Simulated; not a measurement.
Start of a relaxation of (BaZrO3)4/(LaScO3)4 cubic perovskite (001) superlattice on BaZrO3 (LaScO3 held in this type, which need not be the stable form; untilted, as the cell's symmetry holds it, where a distortion can lie lower):

```
CELL_PARAMETERS angstrom
      4.22725     0.00000     0.00000
      0.00000     4.22725     0.00000
      0.00000     0.00000    32.66817
ATOMIC_POSITIONS crystal
  Ba 0.00000 0.00000 0.00000
  O  0.50000 0.50000 0.00000
  Zr 0.50000 0.50000 0.06470
  O  0.50000 0.00000 0.06470
  O  0.00000 0.50000 0.06470
  Ba 0.00000 0.00000 0.12940
  O  0.50000 0.50000 0.12940
  Zr 0.50000 0.50000 0.19410
  O  0.50000 0.00000 0.19410
  O  0.00000 0.50000 0.19410
  Ba 0.00000 0.00000 0.25880
  O  0.50000 0.50000 0.25880
  Zr 0.50000 0.50000 0.32350
  O  0.50000 0.00000 0.32350
  O  0.00000 0.50000 0.32350
  Ba 0.00000 0.00000 0.38820
  O  0.50000 0.50000 0.38820
  Zr 0.50000 0.50000 0.45290
  O  0.50000 0.00000 0.45290
  O  0.00000 0.50000 0.45290
  La 0.00000 0.00000 0.51540
  O  0.50000 0.50000 0.51540
  Sc 0.50000 0.50000 0.57570
  O  0.50000 0.00000 0.57570
  O  0.00000 0.50000 0.57570
  La 0.00000 0.00000 0.63600
  O  0.50000 0.50000 0.63600
  Sc 0.50000 0.50000 0.69630
  O  0.50000 0.00000 0.69630
  O  0.00000 0.50000 0.69630
  La 0.00000 0.00000 0.75660
  O  0.50000 0.50000 0.75660
  Sc 0.50000 0.50000 0.81690
  O  0.50000 0.00000 0.81690
  O  0.00000 0.50000 0.81690
  La 0.00000 0.00000 0.87720
  O  0.50000 0.50000 0.87720
  Sc 0.50000 0.50000 0.93750
  O  0.50000 0.00000 0.93750
  O  0.00000 0.50000 0.93750
```

Method: PBE (plane waves to 420 eV, PAW). Spin–orbit coupling is left out. Its k-point mesh 9×9×1, Fermi–Dirac width 0.05 eV.

Held fixed: cell quantities a, b, angles; free forces relaxed under 0.02 eV/Å.

What does it relax into, and how much energy is released?

The energy falls by 2.517 eV, and the end has space group P4mm, which the start had and the run cannot lower.

```
CELL_PARAMETERS angstrom
      4.22725     0.00000     0.00000
      0.00000     4.22725     0.00000
      0.00000     0.00000    33.53194
ATOMIC_POSITIONS crystal
  Ba 0.00000 0.00000 0.01034
  O  0.50000 0.50000 0.00466
  Zr 0.50000 0.50000 0.06955
  O  0.50000 0.00000 0.06693
  O  0.00000 0.50000 0.06693
  Ba 0.00000 0.00000 0.13507
  O  0.50000 0.50000 0.13102
  Zr 0.50000 0.50000 0.19649
  O  0.50000 0.00000 0.19344
  O  0.00000 0.50000 0.19344
  Ba 0.00000 0.00000 0.26132
  O  0.50000 0.50000 0.25759
  Zr 0.50000 0.50000 0.32309
  O  0.50000 0.00000 0.32003
  O  0.00000 0.50000 0.32003
  Ba 0.00000 0.00000 0.38826
  O  0.50000 0.50000 0.38411
  Zr 0.50000 0.50000 0.44979
  O  0.50000 0.00000 0.44765
  O  0.00000 0.50000 0.44765
  La 0.00000 0.00000 0.52129
  O  0.50000 0.50000 0.50920
  Sc 0.50000 0.50000 0.57269
  O  0.50000 0.00000 0.56390
  O  0.00000 0.50000 0.56390
  La 0.00000 0.00000 0.64681
  O  0.50000 0.50000 0.63224
  Sc 0.50000 0.50000 0.69602
  O  0.50000 0.00000 0.68828
  O  0.00000 0.50000 0.68828
  La 0.00000 0.00000 0.77070
  O  0.50000 0.50000 0.75584
  Sc 0.50000 0.50000 0.81976
  O  0.50000 0.00000 0.81211
  O  0.00000 0.50000 0.81211
  La 0.00000 0.00000 0.89383
  O  0.50000 0.50000 0.87952
  Sc 0.50000 0.50000 0.94355
  O  0.50000 0.00000 0.93527
  O  0.00000 0.50000 0.93527
```
